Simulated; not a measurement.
## Response to strain in ZnGeAs2

Consider ZnGeAs₂ in the chalcopyrite structure (space group I-42d, No. 122; a = 5.655 Å, c = 11.187 Å). Axes: x, y, z lie along a, b, c of the conventional cell.

Strains are applied to the cell and any free atomic positions relax.

Level of theory: PBEsol/PAW, scalar-relativistic without spin-orbit coupling.

Notes on the quantities. pressure: mean of the normal stresses, compression positive.

```
variant                         shortest interatomic distance  pressure  band gap
------------------------------  -----------------------------  --------  --------
base                                                  2.436 Å  0.01 GPa   0.16 eV
uniaxial strain ε_xx = −3.00 %                        2.408 Å       [?]   0.28 eV
uniaxial strain ε_xx = −2.25 %                        2.415 Å       [?]       [?]
uniaxial strain ε_xx = −1.50 %                        2.421 Å       [?]   0.26 eV
uniaxial strain ε_xx = −0.75 %                        2.428 Å  0.53 GPa   0.21 eV
```

Fill in the withheld entries from the trend.


- uniaxial strain ε_xx = −3.00 %, pressure: 2.22 GPa
- uniaxial strain ε_xx = −2.25 %, pressure: 1.64 GPa
- uniaxial strain ε_xx = −2.25 %, band gap: 0.27 eV
- uniaxial strain ε_xx = −1.50 %, pressure: 1.07 GPa

Stability against distortions was not tested. A zero or small gap of ZnGeAs2 can be the functional's error rather than a property of the material.
